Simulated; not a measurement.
## TiSe2: response to strain

Consider TiSe2 in the CdI2 type structure (space group P-3m1, No. 164; layered, stacked along the Cartesian z axis; relaxed with 0.1 eV smearing).

```
CELL_PARAMETERS angstrom
      3.54157     0.00000     0.00000
     -1.77079     3.06709     0.00000
      0.00000     0.00000     6.07117
ATOMIC_POSITIONS crystal
  Ti 0.00000 0.00000 0.00000
  Se 0.33333 0.66667 0.25082
  Se 0.66667 0.33333 0.74918
```

Strains are applied to the cell and any free atomic positions relax.

All numbers come from r2SCAN+rVV10 (PAW; 500 eV plane waves; no spin-orbit coupling).

Notes on the quantities. pressure: mean of the normal stresses, compression positive.

| isotropic strain (%) | pressure (GPa) |
|---|---|
| -1.48 | 2.1 |
| 0 | 0.0 |
| 1 | ? |
| 2.94 | -3.1 |
| 5.81 | -5.0 |

Problem. Fit P = P₀ − Bδ + Cδ² with δ = (1 + ε)³ − 1 to the rows shown and predict the withheld row.

Solution. Least squares on the printed values gives P₀ = 0.1 GPa, B = 42.6 GPa (at held cell shape), C = 82.7 GPa (largest residual 0.1 GPa); this predicts -1.2 GPa, and the run gives -1.2 GPa, in agreement.

Stability against distortions was not tested. All final runs are without spin polarisation.
